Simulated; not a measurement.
Start from GaN in the zinc blende structure (space group F-43m, No. 216; a = 4.5485 Å). Axes: x, y, z lie along the cube axes.

The change: biaxial strain −1.06 %, plane normal [001], relaxed out of plane (Cartesian); in-plane vectors clamped, the third vector and the atoms free.

Levels (PAW): PBE (420 eV, no spin-orbit coupling); HSE06+SOC (420 eV, noncollinear with spin-orbit coupling).

The geometry is relaxed with PBE.

- PBE valence-band top at Γ: 0.00, 0.00, -0.10 eV
- PBE band gap: 1.57 eV

Q: How does going to HSE06+SOC change the valence-band top at Γ and band gap?

A: The valence-band top at Γ (three highest Kramers pairs, from the VBM) becomes 0.00, -0.01, -0.11 eV (PBE: 0.00, 0.00, -0.10 eV); the band gap increases by 1.213 eV (1.57 eV → 2.79 eV).

Single points use the geometry relaxed with PBE. The spin-orbit shifts are approximate. Whether these cells are dynamically stable was not tested. This is not the structure that GaN has at room temperature and ambient pressure.
